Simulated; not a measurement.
The reference is InSb in the zinc blende structure (space group F-43m, No. 216; a = 6.635 Å). Axes: x, y, z lie along the cube axes.

All numbers come from Kohn–Sham DFT with the PBE functional, run with PAW and 420 eV plane waves, scalar-relativistic without spin-orbit coupling.

Strains are applied to the cell and any free atomic positions relax; under biaxial strain the out-of-plane vector relaxes too.

One change was made to it. Results:

The shortest interatomic distance rises by 0.006 Å (2.873 Å → 2.879 Å); the pressure (mean of the normal stresses, compression positive) goes from zero to -1.2 GPa; the energy rises by 11 meV/atom.

**Question.** Name the change that was made.
A) biaxial strain −1.25 %, plane normal [111], relaxed out of plane
B) biaxial strain −2.08 %, plane normal [111], relaxed out of plane
C) biaxial strain +0.83 %, plane normal [111], relaxed out of plane
D) biaxial strain −2.50 %, plane normal [111], relaxed out of plane
E) biaxial strain +2.50 %, plane normal [111], relaxed out of plane

**Answer.** E, biaxial strain +2.50 %, plane normal [111], relaxed out of plane. For comparison, the energy relative to the base in the other runs: biaxial strain −1.25 %, plane normal [111], relaxed out of plane gives +2.9 meV/atom; biaxial strain −2.08 %, plane normal [111], relaxed out of plane gives +8.2 meV/atom; biaxial strain −2.50 %, plane normal [111], relaxed out of plane gives +12 meV/atom; biaxial strain +0.83 %, plane normal [111], relaxed out of plane gives +1.2 meV/atom.

No phonon test of stability was made. All final runs are without spin polarisation. Gaps under 0.05 eV, about the width of the smearing, are given as zero.
